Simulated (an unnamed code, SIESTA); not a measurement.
# One structure in several programs: CoO (Fm-3m, 4 atoms in the cell)

Self-consistent single point.

```yaml
crystal:
  lattice:
    - [4.26000, 2.13000, 2.13000]
    - [2.13000, 4.26000, 2.13000]
    - [2.13000, 2.13000, 4.26000]
  atoms:
    - { symbol: Co, position: [0.00000, 0.00000, 0.00000], spin: 3.0 }
    - { symbol: Co, position: [0.50000, 0.50000, 0.50000], spin: -3.0 }
    - { symbol: O, position: [0.25000, 0.25000, 0.25000] }
    - { symbol: O, position: [0.75000, 0.75000, 0.75000] }
```
(The spins are starting values, not results.)

All programs got the same cell, k-point mesh and kind of occupations, and the same starting moments (in the unnamed code's words: kpoints.mp_grid.grid = 6 6 6; magnetization.spin_polarized = true; scf.occupations.method = fermi_dirac; scf.occupations.width = 0.01 eV); potentials, basis and cutoffs are each program's usual ones.

| code | model | pressure (GPa) | k-points | cutoff |
|---|---|---|---|---|
| SIESTA | GGA PBE, numerical atomic orbitals TZP, PseudoDojo PBE standard norm-conserving potentials (rewritten from UPF to PSML) | -5.36 | 132 | grid 400 Ry |
| unnamed code | PBE, default PAW files | -3.12 | 32 | default |

The spread over the programs that give each value: pressure within 2.24 GPa.

The starting cell has typed, rounded lattice constants, without a prior relaxation at this level. On the unnamed code's run: The magnetic order is the one reached from the typed start; others were not searched systematically. PBE without a Hubbard U leaves this antiferromagnetic cell without a gap, though real CoO is an insulator. For a metal this mesh is coarse (it stands for a supercell whose shortest vector is 18 Å).

Q: Why do the programs differ, and what cannot be compared?

A: Differences of this kind can come from the potentials, where these differ, and from what each basis and cutoff leave unconverged. Here the runs may also have ended with different occupations of the partly filled Co d levels: both stay antiferromagnetic, but their shear stresses differ widely (1.34 GPa in the unnamed code 3.79 GPa in SIESTA). So the gap in pressure can't be put down to potentials and basis alone. The zero of total energies and Fermi levels follows the potentials and each program's conventions, so they are not compared here. SIESTA uses small atom-centred bases, whose incompleteness enters pressures, forces and empty levels differently from a plane-wave cutoff. The unnamed code's pressure is given at a fixed set of plane waves, as the other plane-wave codes print theirs; with its correction for the finite basis it is -2.36 GPa (the shift of 0.75 GPa shows how far the cutoff is from converged). Site moments depend on each program's spheres or projections; the total moment of the cell does not. The programs reduce the same mesh by symmetry to different extents, which changes the work and not the result.

The shared mesh is coarse (it stands for a supercell whose shortest vector is 18 Å), so the values are not converged in it.

Left out of this page: Quantum ESPRESSO, GPAW and FLEUR (failed or unconverged); ABINIT (with a known weakness of the program); Elk (not drawn, or without a comparable value).

Keys are those of the unnamed code.
